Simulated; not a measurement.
The reference is Ta$_{2}$GaC (space group P6_3/mmc, No. 194; a cell from a computed database, its experimental status unchecked).

```xyz
8
Lattice="3.0948 0.0000 0.0000 -1.5474 2.6802 0.0000 0.0000 0.0000 13.4904" Properties=species:S:1:pos:R:3 pbc="T T T"
Ta     0.0000     1.7868     7.9665
Ta     1.5474     0.8934     5.5240
Ta     1.5474     0.8934     1.2212
Ta     0.0000     1.7868    12.2692
Ga     0.0000     1.7868     3.3726
Ga     1.5474     0.8934    10.1178
C      0.0000     0.0000     0.0000
C      0.0000     0.0000     6.7452
```

Levels (PAW): PBEsol (420 eV, scalar-relativistic without spin-orbit coupling); PBEsol+SOC (420 eV, spin-orbit coupling included).

The geometry is relaxed with PBEsol.

| Item | Result |
|---|---|
| PBEsol pressure | 0.0 GPa |

Problem. How does going to PBEsol+SOC change the pressure?

Solution. The pressure goes from zero to -0.3 GPa.

Single points use the geometry relaxed with PBEsol. The spin-orbit shifts are approximate. Stability against distortions was not tested. The runs without spin-orbit coupling are not spin-polarised.
